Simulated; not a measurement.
# Unnamed-code run on SiSe2 (Ibam, 6 atoms in the cell): self-consistent single point

Method of the run: PBE (plane waves, PAW; the unnamed code).

Input as run:

Unnamed-code input:
```yaml
crystal:
  lattice:
    - [-3.372065, 4.771545, 2.964957]
    - [3.372065, -4.771545, 2.964957]
    - [3.372065, 4.771545, -2.964957]
  atoms:
    - { symbol: Si, position: [0.750000, 0.750000, 0.000000] }
    - { symbol: Si, position: [0.250000, 0.250000, 0.000000] }
    - { symbol: Se, position: [0.373640, 0.689270, 0.062910] }
    - { symbol: Se, position: [0.626360, 0.310730, 0.937090] }
    - { symbol: Se, position: [0.126360, 0.189270, 0.315630] }
    - { symbol: Se, position: [0.873640, 0.810730, 0.684370] }
basis:
  ecutwfc: 30.9 Ry
kpoints:
  mp_grid:
    grid: [3, 3, 3]
hamiltonian:
  xc: pbe
  pseudopotentials:
    kind: paw
scf:
  occupations:
    method: fixed
output:
  forces: true
  eigenvalues: true
  stress: true
```

Output (repeated stretches shortened):

```
WARN dft: RAYON_NUM_THREADS=1 ignored (pool sized by the plan → 1); use --threads N
Pseudopotentials: kind: paw
Pseudopotential: Si, paw, valence charge 4
Pseudopotential: Se, paw, valence charge 16
Crystal: 6 atoms, lattice volume = 190.824 Å³
Basis set: ecut = 420.4159175005146 eV, 3709 PW (Γ), exchange–correlation on 90×90×90 points (8 copies of the dense FFT grid, shifted against one another)
Bands: 44, of which v1, the nominal top of the filled ones, is band 36 counted from 1 (35 counted from 0)
Symmetry: 8 space group operations
Space group: Ibam (ITA 72), of the structure as read, at distance tolerance 5.8e-5 Å
k-points: 8 of 27
Initial density: superposition of atomic densities (neutral atoms: chi_scale 0, normalization atom), corrected by the library's trained network
Initial wavefunctions: pseudopotential atomic-orbital guess
Eigensolver: davidson
Functional: x = pbe(κ = 0.804, μ = 0.2195149727645171), c = pbe(β = 0.06672455060314922)
SCF iter   1: F=—  HF=-23150.649084 eV  |F-HF|=—  |Δ(HF+E_count)|=         —  Δρ=1.11e-3  dr2=1.62e-3  ethr=1.77e-3  ⟨swp⟩=4.9  Hψ=1215  notcnv=0  defer=47
all-band conjugate gradients solve this SCF's bands
preconditioner: auto → Resta (q_TF=auto, 2.319 Å⁻¹)
SCF iter   2: F=—  HF=-23150.650283 eV  |F-HF|=—  |Δ(HF+E_count)|=   1.20e-3  Δρ=5.78e-4  dr2=3.96e-4  ethr=2.26e-6  ⟨swp⟩=2.0  Hψ=528  notcnv=0  defer=48
SCF iter   3: F=—  HF=-23150.650943 eV  |F-HF|=—  |Δ(HF+E_count)|=   6.60e-4  Δρ=1.34e-4  dr2=4.45e-5  ethr=5.50e-7  ⟨swp⟩=2.0  Hψ=471  notcnv=0  defer=48
SCF iter   4: F=—  HF=-23150.650941 eV  |F-HF|=—  |Δ(HF+E_count)|=   1.82e-6  Δρ=4.91e-5  dr2=4.92e-6  ethr=6.18e-8  ⟨swp⟩=2.0  Hψ=420  notcnv=0  defer=40
SCF iter   5: F=—  HF=-23150.650948 eV  |F-HF|=—  |Δ(HF+E_count)|=   7.07e-6  Δρ=1.00e-5  dr2=2.57e-7  ethr=6.83e-9  ⟨swp⟩=2.0  Hψ=455  notcnv=0  defer=41
SCF iter   6: F=-23150.650948 eV  HF=-23150.650948 eV  |F-HF|=1.61e-8  |Δ(HF+E_count)|=   4.34e-7  Δρ=2.83e-6  dr2=1.90e-8  ethr=1.39e-10  ⟨swp⟩=12.0  Hψ=1869  notcnv=0
SCF 1 converged in 6 iterations: F = -23150.650948 eV  dr2 = 1.90e-8
SCF converged after 6 iterations
Free energy (F): -23150.650948 eV
Harris-Foulkes:  -23150.650948 eV  (|F-HF|=1.61e-8)
Internal energy: -23150.650948 eV  (E = F + TS)
E sigma→0 (E₀):  -23150.650948 eV
Fermi energy:    3.406112 eV
--- Per-component energies (eV) ---
  E_band       = -1801.848808
  E_kinetic    = 556.163400
  E_local      = -12084.992228  (includes V_loc(G=0)·N_el)
  E_nonlocal   = -2333.540975
  E_hartree    = 5837.277260
  E_xc         = -527.177014
  E_vxc        = -485.883048  (∫ρ·V_xc dr)
  E_paw        = -8669.911531  (= ΣΔE_a)
  E_vpaw       = 871.846828  (= ΣTr[D̂ρ^β])
  E_aug_tail   = -0.002284  (compensation charges beyond the density's cutoff)
  E_ewald      = -5928.467577
  E_smearing   = -0.000000  (= −TS)
  E_closure    = -0.000000  (closes the sum)
  Σ components = -23150.650948   (vs F -23150.650948, Δ=0.00e0)
--- Forces (eV/Å), atoms counted from 1 ---
  atom   1  Si    -0.00000000     0.00000000     0.00000000
  atom   2  Si     0.00000000     0.00000000     0.00000000
  atom   3  Se     0.05180284    -0.02576470    -0.00000000
  atom   4  Se    -0.05180284     0.02576470     0.00000000
  atom   5  Se     0.05180284     0.02576470     0.00000000
  atom   6  Se    -0.05180284    -0.02576470     0.00000000
  max |Σ_I F_I| component: 6.94e-18 eV/Å
--- Stress (GPa, compression-positive) ---
        0.507394       0.000000       0.000000
        0.000000       0.679504       0.000000
        0.000000       0.000000       0.441822
  P = ⅓ Tr σ = 0.5429 GPa (5.429 kbar)
  The stress holds the Pulay correction. Without it, at fixed plane waves, as pw.x and ABINIT print it: P = 0.5334 GPa
--- Band table (eV; the first three rows and the last of 8) ---
  k-point 0: bands = ["-43.5180", "-43.5175", "-43.5174", "-43.5172", "-43.5123", "-43.5123", "-43.5115", "-43.5115", "-43.3894", "-43.3892", "-43.3892", "-43.3889", "-43.3521", "-43.3521", "-43.3520", "-43.3518", "-43.3277", "-43.3276", "-43.3271", [...]
  k-point 1: bands = ["-43.5180", "-43.5174", "-43.5173", "-43.5172", "-43.5123", "-43.5123", "-43.5115", "-43.5114", "-43.3894", "-43.3892", "-43.3891", "-43.3889", "-43.3522", "-43.3521", "-43.3520", "-43.3518", "-43.3277", "-43.3275", "-43.3271", [...]
  k-point 2: bands = ["-43.5179", "-43.5175", "-43.5174", "-43.5173", "-43.5123", "-43.5123", "-43.5115", "-43.5115", "-43.3893", "-43.3892", "-43.3892", "-43.3891", "-43.3522", "-43.3521", "-43.3519", "-43.3519", "-43.3276", "-43.3276", "-43.3271", [...]
  k-point 7: bands = ["-43.5181", "-43.5174", "-43.5173", "-43.5172", "-43.5123", "-43.5123", "-43.5115", "-43.5114", "-43.3894", "-43.3892", "-43.3891", "-43.3890", "-43.3522", "-43.3521", "-43.3519", "-43.3518", "-43.3277", "-43.3275", "-43.3271", [...]
```

The run converged in 6 iterations.

The starting cell comes from a database of computed structures (which also holds hypothetical and non-ambient phases and stackings), without a prior relaxation at this level. Its lattice was rescaled by a random factor within 2.5 % of one. The unnamed code's pressure includes its estimate of the finite-basis (Pulay) stress. The band gap that follows from the levels on this 3×3×3 mesh is not converged: another mesh or the band path of this cell gives a smaller one.
